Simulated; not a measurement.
Band offsets of MgSe less InP at a (10-10) junction, both in the wurtzite type (InP and MgSe held in this type, which need not be the stable form) on the lattice of InP, plain interfaces, from a 4/4 superlattice relaxed at PBE. Every level ran on that geometry; hybrids on coarser meshes.

Levels used, each named beside its values: PBE (plane waves to 420 eV, PAW); HSE06 (plane waves to 420 eV, PAW); HSE06 with spin-orbit coupling (plane waves to 420 eV, PAW). Geometries and values that name no level are of the first. Values not marked SOC have no spin–orbit coupling; PBE gaps are too small against experiment. Its k-point mesh 6×4×1, Fermi–Dirac width 0.01 eV. HSE06 ran on meshes of its own (5×3×3, 4×3×1, 4×3×3); its edges and gaps are taken over the mesh and over extra points off it, mostly where PBE has its edges.

| level | valence offset (eV) | conduction offset (eV) | alignment |
|---|---|---|---|
| PBE | -1.21 | – | – |
| HSE06 edges, PBE line-up | [?] | [?] | [?] |
| HSE06 | [?] | [?] | – |
| HSE06+SOC | [?] | [?] | [?] |

Q: Complete the blanks.

A: 
- HSE06 edges, PBE line-up, valence offset (eV): -1.45
- HSE06 edges, PBE line-up, conduction offset (eV): +0.85
- HSE06 edges, PBE line-up, alignment: type I
- HSE06, valence offset (eV): -1.43
- HSE06, conduction offset (eV): +0.87
- HSE06+SOC, valence offset (eV): -1.34
- HSE06+SOC, conduction offset (eV): +0.86
- HSE06+SOC, alignment: type I

Against the last row, PBE's valence offset differs by +0.13 eV (PBE less that row).
